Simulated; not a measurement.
Structures of equal composition on the (111) surface of fcc Al: a layer of Re in place of the second plane; a layer of Re in place of the third plane. The slabs share one bottom face, and each structure is named by its start. These are constructed structures in small cells; real faces may alloy, dewet or reconstruct in larger ones, and not all known structures of the face are among them. Slabs of about 12 Å, Fermi-Dirac smearing of 0.1 eV. Bottom of the slabs: a bare face, its two planes held. Relaxed from the named starts with such symmetry as they have, on meshes of like density; energies extrapolated to zero smearing; spin only where a row says so; no spin-orbit coupling, no U. Brackets mark spin-polarised runs, whose order is one that fits the cell.

All values below come from PBE (plane waves to 420 eV, PAW).

### Question
Order them by energy per 1x1 cell (lowest first) at the level PBE.

### Answer
a layer of Re in place of the third plane (0.000 eV), a layer of Re in place of the second plane (0.072 eV)
